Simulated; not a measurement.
# Several settings converged on the (111) slab of Li2O (cut from a parent of space group no. 225; 12 atoms in the cell)

```xyz
12
Lattice="3.2505 0.0000 0.0000 1.6253 2.8150 0.0000 0.0000 0.0000 23.2890" Properties=species:S:1:pos:R:3 pbc="T T T"
Li     1.6252     0.9383     7.0000
Li     0.0000     0.0000     8.3270
Li     3.2505     1.8767     9.6540
Li     1.6252     0.9383    10.9810
Li     3.2505     0.0000    12.3080
Li     3.2505     1.8767    13.6350
Li     1.6252     0.9383    14.9620
Li     0.0000     0.0000    16.2890
O      3.2505     1.8767     7.6635
O      3.2505     0.0000    10.3175
O      1.6252     0.9383    12.9715
O      3.2505     1.8767    15.6255
```

Base method: LDA (PW92), default PAW files made with PBE (plane waves).

Base settings: basis.ecutwfc = 420 eV; kpoints.mp_grid.grid = 8 8 1; hamiltonian.xc = lda; hamiltonian.pseudopotentials = {kind: paw} (the program's default PAW files); scf.occupations.method = fermi_dirac; scf.occupations.width = 0.02 eV.

The count of work is k-points × plane waves × bands × iterations; it is no time. 

**The vacuum**

The mesh stays at the base's, so the ladder's end is converged at best in this setting alone.

Only quantities that move along the ladder and can be compared are tabulated.

```csv
vacuum between outermost atoms (Å),free energy less the last step's (meV/atom),largest difference of a force vector from the last step's (eV/Å),gap on the mesh (eV),count of work / last
3.0,-3.79,0.059,2.855,0.31
4.0,-1.25,0.030,2.433,0.34
5.0,-0.28,0.009,2.368,0.36
6.0,-0.05,0.002,2.443,0.39
7.0,0.01,0.001,2.552,0.42
8.0,0.01,0.000,2.651,0.44
10.0,0.03,0.000,2.784,0.49
12.0,0.00,0.001,2.843,0.54
14.0,0.00,0.000,2.867,0.59
17.0,0.01,0.000,2.877,0.67
20.0,0.01,0.000,2.881,0.75
25.0,0.00,0.001,2.881,0.87
30.0,0.00,0.000,2.882,1.0
```

Smallest vacuum between outermost atoms (Å) that holds the forces within 0.005 eV/Å of the last step, with all finer ones: 6.0, at 0.39 of the last step's count of work; the step before is off by 0.009 eV/Å.

Smallest vacuum between outermost atoms (Å) that holds the free energy within 1 meV/atom of the last step, with all finer ones: 5.0, at 0.36 of the last step's count of work; the step before is off by 1.3 meV/atom.

Smallest vacuum between outermost atoms (Å) that holds the gap on the mesh within 0.02 eV of the last step, with all finer ones: 14.0; the step before is off by 0.039 eV.

**The plane-wave cutoff**

The mesh stays at the base's, so the ladder's end is converged at best in this setting alone.

Only quantities that move along the ladder and can be compared are tabulated.

```tsv
basis.ecutwfc	free energy less the last step's (meV/atom)	largest difference of a force vector from the last step's (eV/Å)	gap on the mesh (eV)	count of work / last
210 eV	1843.48	0.286	2.914	0.14
250 eV	689.30	0.039	2.739	0.16
295 eV	201.49	0.008	2.863	0.21
355 eV	33.61	0.002	2.856	0.26
420 eV	3.36	0.001	2.867	0.36
505 eV	0.36	0.000	2.867	0.45
630 eV	0.25	0.000	2.867	0.65
840 eV	0.00	0.000	2.867	1.0
```

Coarsest basis.ecutwfc that holds the forces within 0.005 eV/Å of the last step, with all finer ones: 355 eV, at 0.26 of the last step's count of work; the step before is off by 0.008 eV/Å.

Coarsest basis.ecutwfc that holds the free energy within 1 meV/atom of the last step, with all finer ones: 505 eV; the step before is off by 3.4 meV/atom.

Coarsest basis.ecutwfc that holds the gap on the mesh within 0.05 eV of the last step, with all finer ones: 295 eV, at 0.21 of the last step's count of work; the step before is off by 0.13 eV.

On the base run: the starting cell has typed, rounded lattice constants, without a prior relaxation at this level. The slab is cut from that crystal, and its faces are unrelaxed. Its lattice was rescaled by up to half a per cent. Spin polarisation is off, though cut faces can carry moments; a gap of a slab can lie between surface states.

Keys are those of the program.
